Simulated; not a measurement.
Base system: Pd in the fcc (Cu type) structure (space group Fm-3m, No. 225; a = 3.945 Å; relaxed with 0.1 eV smearing). Axes: x, y, z lie along the cube axes.

Calculations: unnamed code, PBE, PAW, cutoff 420 eV, no spin-orbit coupling.

For the base:

The band gap is zero and the shortest interatomic distance is 2.790 Å.

Now apply this change: the cell is compressed by 0.50 % along z with no lateral relaxation; the atoms relax in the strained cell.

Task: Predict the new band gap.

Result: The band gap remains zero.

Task: Predict the new stress.

Result: The stress (xx, yy, zz, yz, xz, xy; compression positive) amounts to (0.8, 0.8, 1.0, 0.0, 0.0, 0.0) GPa.

Task: What happens to the shortest interatomic distance?

Result: The shortest interatomic distance drops by 0.007 Å, from 2.790 Å to 2.783 Å.

Stability against distortions was not tested. All final runs are without spin polarisation.
